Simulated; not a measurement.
# ZnCu2SnS4: element substitutions

Base system: ZnCu2SnS4 (space group I-4, No. 82; a = 5.4685 Å, c = 10.9351 Å).

Each row replaces one element on all its sites; cell and atoms are relaxed.

Method: PBE, PAW, cutoff 420 eV, spin-orbit coupling left out, earlier PAW set.

```tsv
variant	band gap	c/a ratio	lattice parameter a
base	zero	2.000	546.8 pm
Sn → Pd	zero	2.014	531.7 pm
Zn → Re	zero	2.043	549.5 pm
S → Cl	0.75 eV	1.611	648.1 pm
```

Stability against distortions was not tested. As relaxed here, ZnCu2PdS4, Cu2ReSnS4 and ZnCu2SnCl4 are hypothetical phases, not in the database extracts checked. No Hubbard U is applied. All final runs are without spin polarisation. An odd electron count without spin: Cu2ReSnS4. ZnCu2SnCl4 changed shape or symmetry markedly on relaxing and may have left the parent's structure type. ZnCu2PdS4 and Cu2ReSnS4 have a high density of states at the Fermi level and may be magnetic at this level. Gaps under 0.05 eV, about the width of the smearing, are given as zero. A zero or small gap of ZnCu2SnS4 can be the functional's error rather than a property of the material.
